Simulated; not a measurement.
Start from GaS in the beta-GaS type structure (space group P6_3/mmc, No. 194; a = 3.5342 Å, c = 15.0389 Å; layered, stacked along the Cartesian z axis). Axes: x lies along a and z along c of the hexagonal cell.

Now apply this change: tensile biaxial strain of 2.31 % in the plane normal to [001], as in epitaxy on a mismatched substrate; the out-of-plane cell vector and the atoms relax.

Levels (PAW): PBEsol-D3(BJ) (420 eV, no spin-orbit coupling); PBEsol+SOC (420 eV, with spin-orbit coupling).

The geometry is relaxed with PBEsol-D3(BJ).

| Property | Value |
|---|---|
| PBEsol-D3(BJ) valence-band top at Γ | 0.00, -1.73, -1.78 eV |
| PBEsol-D3(BJ) smallest direct gap | 1.18 eV |
| PBEsol-D3(BJ) width of the top valence band | 2.21 eV |
| PBEsol-D3(BJ) band gap | 1.12 eV |

### Question
How does going to PBEsol+SOC change the valence-band top at Γ, smallest direct gap, width of the top valence band and band gap?

### Answer
The valence-band top at Γ (three highest Kramers pairs, from the VBM) changes from 0.00, -1.73, -1.78 eV to 0.00, -1.72, -1.75 eV; the smallest direct gap is still 1.18 eV; the width of the top valence band is nearly the same (2.21 eV against 2.20 eV); the band gap stays 1.12 eV.

Single points use the geometry relaxed with PBEsol-D3(BJ). Differences between runs with and without spin-orbit coupling are approximate. Whether these cells are dynamically stable was not tested.
